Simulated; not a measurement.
Structure of amorphous C64 (periodic cell):

```yaml
crystal:
  lattice:
    - [8.75167, 0.31938, -0.18790]
    - [0.31945, 9.04581, 0.03273]
    - [-0.18819, 0.03265, 8.60555]
  atoms:
    - { symbol: C, position: [0.72510, 0.20658, 0.84156] }
    - { symbol: C, position: [0.76317, 0.79338, 0.75851] }
    - { symbol: C, position: [0.90732, 0.64785, 0.56485] }
    - { symbol: C, position: [0.66268, 0.14208, 0.97832] }
    - { symbol: C, position: [0.63621, 0.21644, 0.52618] }
    - { symbol: C, position: [0.37810, 0.69761, 0.52840] }
    - { symbol: C, position: [0.93588, 0.90189, 0.56344] }
    - { symbol: C, position: [0.94882, 0.28599, 0.39127] }
    - { symbol: C, position: [0.81298, 0.41047, 0.44330] }
    - { symbol: C, position: [0.53102, 0.46908, 0.50900] }
    - { symbol: C, position: [0.47557, 0.17175, 0.53933] }
    - { symbol: C, position: [0.31854, 0.31239, 0.14307] }
    - { symbol: C, position: [0.39199, 0.35240, 0.73702] }
    - { symbol: C, position: [0.20408, 0.26522, 0.24913] }
    - { symbol: C, position: [0.05516, 0.33448, 0.28621] }
    - { symbol: C, position: [0.75321, 0.10803, 0.58359] }
    - { symbol: C, position: [0.76585, 0.65181, 0.84027] }
    - { symbol: C, position: [0.58981, 0.25520, 0.05788] }
    - { symbol: C, position: [0.67869, 0.38757, 0.01682] }
    - { symbol: C, position: [0.81883, 0.69809, 0.00434] }
    - { symbol: C, position: [0.34228, 0.83595, 0.44004] }
    - { symbol: C, position: [0.76084, 0.50690, 0.28360] }
    - { symbol: C, position: [0.34091, 0.60425, 0.65540] }
    - { symbol: C, position: [0.65577, 0.35823, 0.48111] }
    - { symbol: C, position: [0.39460, 0.20078, 0.68838] }
    - { symbol: C, position: [0.85314, 0.78727, 0.62797] }
    - { symbol: C, position: [0.66986, 0.98305, 0.97856] }
    - { symbol: C, position: [0.41015, 0.13255, 0.40109] }
    - { symbol: C, position: [0.28307, 0.59003, 0.80423] }
    - { symbol: C, position: [0.73984, 0.07721, 0.74417] }
    - { symbol: C, position: [0.28997, 0.42706, 0.02028] }
    - { symbol: C, position: [0.21204, 0.66830, 0.92827] }
    - { symbol: C, position: [0.56820, 0.71040, 0.35364] }
    - { symbol: C, position: [0.73802, 0.44401, 0.14615] }
    - { symbol: C, position: [0.06478, 0.83336, 0.49273] }
    - { symbol: C, position: [0.05831, 0.48452, 0.25890] }
    - { symbol: C, position: [0.53426, 0.95330, 0.23125] }
    - { symbol: C, position: [0.95578, 0.74895, 0.98738] }
    - { symbol: C, position: [0.84267, 0.51264, 0.59872] }
    - { symbol: C, position: [0.63631, 0.89386, 0.10955] }
    - { symbol: C, position: [0.22568, 0.57410, 0.05804] }
    - { symbol: C, position: [0.09059, 0.78950, 0.92893] }
    - { symbol: C, position: [0.48789, 0.10334, 0.25558] }
    - { symbol: C, position: [0.24880, 0.15276, 0.35823] }
    - { symbol: C, position: [0.69060, 0.66265, 0.26217] }
    - { symbol: C, position: [0.50509, 0.61875, 0.45982] }
    - { symbol: C, position: [0.46186, 0.22992, 0.15020] }
    - { symbol: C, position: [0.31204, 0.10139, 0.75852] }
    - { symbol: C, position: [0.13873, 0.58938, 0.18943] }
    - { symbol: C, position: [0.72779, 0.94047, 0.82783] }
    - { symbol: C, position: [0.47832, 0.84709, 0.33939] }
    - { symbol: C, position: [0.22527, 0.01060, 0.81897] }
    - { symbol: C, position: [0.71396, 0.74786, 0.13006] }
    - { symbol: C, position: [0.02947, 0.68507, 0.46550] }
    - { symbol: C, position: [0.88970, 0.05022, 0.52614] }
    - { symbol: C, position: [0.42556, 0.45905, 0.62762] }
    - { symbol: C, position: [0.07016, 0.61628, 0.33180] }
    - { symbol: C, position: [0.98557, 0.13522, 0.43804] }
    - { symbol: C, position: [0.78252, 0.50184, 0.76204] }
    - { symbol: C, position: [0.12965, 0.92567, 0.87438] }
    - { symbol: C, position: [0.18975, 0.91326, 0.44971] }
    - { symbol: C, position: [0.73891, 0.36761, 0.85389] }
    - { symbol: C, position: [0.13974, 0.06799, 0.41927] }
    - { symbol: C, position: [0.32302, 0.43522, 0.86311] }
```

Computed with PBE, scalar-relativistic without spin-orbit coupling (plane waves to 420 eV, PAW). Neutral PBE cell, which sets geometry, pressure and energy: sampling: a 2×2×2 Γ-centred mesh; Fermi-Dirac width 0.01 eV; collinear spin, started from moments on atoms. In the spin-polarised cell the level spacing at the Fermi energy can part levels of unlike spin.

It comes from a melt-quench run on a machine-learned potential (CHGNet), relaxed afterwards by DFT. The hot cell was widened where its pressure passed 15 GPa and was brought back towards the set density. It is the lowest in DFT energy of 2 quenches. It is a model cell: composition and starting density were chosen by hand, and all elements were melted together. No dispersion term was used. A short ab initio anneal came between quench and relaxation. Its density started from a set value of 1.88 and ended at 1.88 g/cm³. The simulated quench (nominally 1650 K/ps over its main leg) is rapid and tends to freeze in more defects than a deposited or slowly cooled glass has. One small periodic cell is one sample of the glass; other quenches scatter about these values. The volume was held where the preparation left it and the shape relaxed.

Problem. Give the pressure, the energy against reference phases and the spacing of the highest filled and lowest empty levels.

Solution. 
| Quantity | Result |
|---|---|
| Pressure on a 2×2×2 Γ-centred mesh | -1.04 GPa |
| Largest force and stress component on that mesh (the relaxation ran on one k-point at (1/4, 1/4, 1/4)) | 0.30 eV/Å and 1.4 GPa |
| Energy relative to graphite (lowest mix at this level among the phases computed, not always the ambient ones) | 0.630 eV/atom |
| Level spacing at the Fermi energy on a 2×2×2 Γ-centred mesh (PBE) | within the smearing (under twice its width) |
| Net moment | 0.45 μB (unpaired spins of both signs, a broken-symmetry state) |

Problem. At PBE and the zone centre, how localised are the states just below and above the Fermi level (participation number: the atoms over which a state spreads)?

Solution. In a separate run on the zone centre alone, which settled in a different spin arrangement (net moment near zero) from the one on the 2×2×2 mesh, the highest filled state is spread over 38.0 atoms' worth, largest on C16, with weights by element (charge in smoothed Voronoi cells) C 1.00. The lowest empty state is spread over 31.9 atoms' worth, largest on C10, with weights by element (charge in smoothed Voronoi cells) C 1.00.

On the 2×2×2 mesh the levels at the Fermi energy are partly filled; on the zone centre alone a spacing of about 0.15 eV is left. A closed spacing in one fast-quenched cell at PBE doesn't show the material to be a metal.

Cut-offs for bonds: C-C 1.78 Å.

A PBE run started with 1 μB on atoms that lack a bond or may hold spare charge kept moments and lay lower, so the cell was relaxed again with them.
